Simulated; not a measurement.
## What tensor shear ε_xy = +2.00 % does to CdS

Take CdS in the zinc blende structure (space group F-43m, No. 216; a = 5.8242 Å) as the base. Axes: x, y, z lie along the cube axes.

It is then changed as follows: tensor shear ε_xy = +2.00 % (engineering shear γ = 0.0400), atoms relaxed at fixed cell.

Level of theory: PBEsol (plane waves to 420 eV, PAW, without spin-orbit coupling). Settings: 10×10×10 k-points, 0.05 eV Fermi–Dirac smearing.

Volume per atom: 24.69 Å³ (base 24.70 Å³)
Space group: Imm2 (No. 44) (base F-43m (No. 216))
Shortest interatomic distance: 2.519 Å (base 2.522 Å)
Energy relative to the base (free energy F): +3.2 meV/atom
Band gap: 0.92 eV (base 1.01 eV)
Gap character: direct at Γ (base direct at Γ)
Valence-band top at Γ (three highest levels, from the VBM): 0.00, -0.09, -0.15 eV (base 0.00, 0.00, 0.00 eV)
Largest internal atomic displacement: 0.026 Å
Stress (xx, yy, zz, yz, xz, xy; compression positive): (-0.02, -0.02, -0.03, 0.00, 0.00, -1.05) GPa

Final structure:

```yaml
crystal:
  lattice:
    - [0.05824, 2.91212, 2.91212]
    - [2.91212, 0.05824, 2.91212]
    - [2.97037, 2.97037, 0.00000]
  atoms:
    - { symbol: Cd, position: [0.00445, 0.00445, 0.99555] }
    - { symbol: S, position: [0.24555, 0.24555, 0.25445] }
```

Cost of the whole job for the changed cell (relaxation, final SCF and bands): very roughly 60 core-seconds.

The cells carry an imposed strain or load. No phonon test of stability was made. k-point labels follow each cell's own Brillouin zone.

The program is a code for electronic structure.
